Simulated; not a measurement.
The parent structure is BeSe in the zinc blende structure (space group F-43m, No. 216; a = 5.1289 Å). Axes: x, y, z lie along the cube axes.

Modification: uniaxial strain ε_xx = +1.34 %, all other strain components held at zero, atoms relaxed at fixed cell.

Levels (PAW): PBEsol (420 eV, no spin-orbit coupling); r2SCAN (500 eV, no spin-orbit coupling); HSE06 (420 eV, without spin-orbit coupling).

One geometry, relaxed with PBEsol, under each level:

```json
[
 {"level": "PBEsol", "band gap": "2.44 eV", "lowest conduction level above the VBM at special points": "X 2.44 eV; M 2.53 eV; S₀ 3.73 eV; S 3.73 eV", "electron mass": "0.84 mₑ along k, 0.27 mₑ across (at X)", "pressure": "-1.04 GPa"},
 {"level": "r2SCAN", "band gap": "3.06 eV", "lowest conduction level above the VBM at special points": "X 3.06 eV; M 3.15 eV; S₀ 4.35 eV; S 4.35 eV", "electron mass": "0.83 mₑ along k, 0.27 mₑ across (at X)", "pressure": "0.48 GPa"},
 {"level": "HSE06", "band gap": "(withheld)", "lowest conduction level above the VBM at special points": "(withheld)", "electron mass": "–", "pressure": "–"}
]
```

Task: Give the withheld HSE06 results. Under HSE06, the special points computed are X, M, S₀ and Γ only.

Result: 
- HSE06, band gap: 3.42 eV
- HSE06, lowest conduction level above the VBM at special points: X 3.42 eV; M 3.51 eV; S₀ 4.75 eV; Γ 5.39 eV

Single points use the geometry relaxed with PBEsol. Their cutoffs differ, which shifts pressures a little. HSE06 gaps are upper bounds (no full band path). Effective masses come from finite differences of ±0.01 Å⁻¹. Along k means along the line from Γ to the band edge. Stability against distortions was not tested. k-point labels follow each cell's own Brillouin zone.
